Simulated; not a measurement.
Base system: PdP2 (space group C2/c, No. 15; a = 6.778 Å, b = 5.846 Å, c = 5.855 Å, α = γ = 90.00°, β = 122.01°; a cell from a computed database, its experimental status unchecked).

Structures relaxed with PBEsol (PAW; 420 eV plane waves; spin-orbit coupling left out).

Base:

Simulated powder pattern, Cu Kα1, λ = 1.54056 Å (kinematic, ideal powder, no thermal factors, no anomalous dispersion; the 14 strongest lines at most, above 2 %, up to 2θ = 90°):

| 2θ (°) | I/Imax (%) | hkl |
|---|---|---|
| 22.29 | 100 | (1 1 -1) |
| 30.56 | 47 | (020) |
| 31.10 | 93 | (200) |
| 32.85 | 53 | (2 0 -2) |
| 33.16 | 70 | (111) |
| 44.16 | 34 | (220) |
| 45.48 | 31 | (2 2 -2) |
| 48.04 | 27 | (022) |
| 49.65 | 42 | (1 3 -1) |
| 51.07 | 40 | (1 1 -3) |
| 52.74 | 26 | (3 1 -3) |
| 54.17 | 19 | (4 0 -2) |
| 55.99 | 19 | (131) |
| 63.37 | 22 | (3 3 -1) |

One thing is altered: full substitution P → Ru; the structure is relaxed again.

Problem. How do the reflections move or split?

Solution. 
Simulated powder pattern, Cu Kα1, λ = 1.54056 Å (kinematic, ideal powder, no thermal factors, no anomalous dispersion; the 14 strongest lines at most, above 2 %, up to 2θ = 90°):

```json
[
 {"2θ (°)": "41.02", "I/Imax (%)": "100", "hkl": "(013)"},
 {"2θ (°)": "41.21", "I/Imax (%)": "100", "hkl": "(110)"},
 {"2θ (°)": "47.56", "I/Imax (%)": "64", "hkl": "(103)"},
 {"2θ (°)": "48.40", "I/Imax (%)": "31", "hkl": "(020)"},
 {"2θ (°)": "69.27", "I/Imax (%)": "9.4", "hkl": "(006)"},
 {"2θ (°)": "69.81", "I/Imax (%)": "9.8", "hkl": "(200)"},
 {"2θ (°)": "70.20", "I/Imax (%)": "38", "hkl": "(123)"},
 {"2θ (°)": "83.90", "I/Imax (%)": "23", "hkl": "(116)"},
 {"2θ (°)": "84.29", "I/Imax (%)": "23", "hkl": "(213)"},
 {"2θ (°)": "85.27", "I/Imax (%)": "11", "hkl": "(033)"},
 {"2θ (°)": "85.40", "I/Imax (%)": "12", "hkl": "(130)"},
 {"2θ (°)": "88.97", "I/Imax (%)": "10", "hkl": "(026)"},
 {"2θ (°)": "89.48", "I/Imax (%)": "11", "hkl": "(220)"}
]
```

The indices refer to each structure's own conventional cell; one index is shown for lines that coincide. The space group is now Immm (No. 71).

Whether these cells are dynamically stable was not tested. As relaxed here, PdRu2 is a hypothetical phase, not in the database extracts checked. All final runs are without spin polarisation.
